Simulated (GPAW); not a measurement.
GPAW is run on Ga₂S₃ (Cc, 10 atoms in the cell), and the run fails. The aim is a self-consistent single point with DFT PBEsol, plane waves, GPAW PAW datasets PBEsol (made by gpaw-setup).

Cell that was meant: a = 6.4082 Å, b = 6.4082 Å, c = 7.0210 Å, α = 116.65°, β = 116.65°, γ = 59.86°.

Part of the input:

```python
from ase.units import GPa
from gpaw import GPAW

atoms = Atoms(['Ga', 'Ga', 'Ga', 'Ga', 'S', 'S', 'S', 'S', 'S', 'S', 'Ga'],
              cell=[[5.553500, -3.197500, 0.000000],
                    [5.553500, 3.197500, 0.000000],
                    [-3.633923, 0.000000, 6.007416]],
[...]
                         [1.935346, -0.591538, 3.003107],
                         [0.118385, 0.591538, 6.006815],
                         [7.456704, 0.537180, 0.050462],
                         [5.639742, -0.537180, 3.054170],
                         [5.696388, -0.307935, 1.116286]],
              pbc=True)

calc = GPAW(mode={'name': 'pw', 'ecut': 600},
            xc='PBEsol',
            kpts=monkhorst_pack((5, 5, 4)) + [0.5 / 5, 0.5 / 5, 0],
            occupations={'name': 'methfessel-paxton', 'width': 0.05, 'order': 0},
            nbands=-8,
            convergence={'forces': 0.001, 'bands': -6},
            symmetry={'symmorphic': False, 'tolerance': 0.0005},
            maxiter=100)
```

The program printed (abridged):

```
     iter     time        total  log10-change:
                         energy   eigst   dens  force
iter:   1 --:--:--    98.635066   +1.46
Traceback (most recent call last):
   [... frames left out ...]
numpy.linalg.LinAlgError: The leading minor of order 62 of B is not positive definite. The factorization of B could not be completed and no eigenvalues or eigenvectors were computed.

The above exception was the direct cause of the following exception:

Traceback (most recent call last):
   [... frames left out ...]
ValueError: Too few plane waves or grid points
```

Task: From the messages shown, name the fault and mend the input.

Result: The fault is one atom entered twice, the second time slightly displaced, so that the last Ga almost sits on the first; here the program stops on it instead of giving results. To fix it, remove the duplicate atom. The program stopped with an error at about iteration 1.

The sound input it was made from differs as follows (other fixes are possible; the changes to nbands and convergence are separate choices of settings, not part of this fault):
```diff
-atoms = Atoms(['Ga', 'Ga', 'Ga', 'Ga', 'S', 'S', 'S', 'S', 'S', 'S', 'Ga'],
+atoms = Atoms(['Ga', 'Ga', 'Ga', 'Ga', 'S', 'S', 'S', 'S', 'S', 'S'],
-                         [5.639742, -0.537180, 3.054170],
-                         [5.696388, -0.307935, 1.116286]],
+                         [5.639742, -0.537180, 3.054170]],
-            nbands=-8,
-            convergence={'forces': 0.001, 'bands': -6},
+            nbands=-18,
+            convergence={'forces': 0.001},
```

With that input, the run converged in 22 iterations: free energy E − TS (from the program's reference atoms) -46.0751 eV; pressure 2.33 GPa; largest force (vector length) 0.539 eV/Å (DFT PBEsol, plane waves, GPAW PAW datasets PBEsol (made by gpaw-setup)).

On the sound input: the starting cell comes from a database of published, mostly measured structures (it also holds non-ambient and calculated ones), without a prior relaxation at this level.
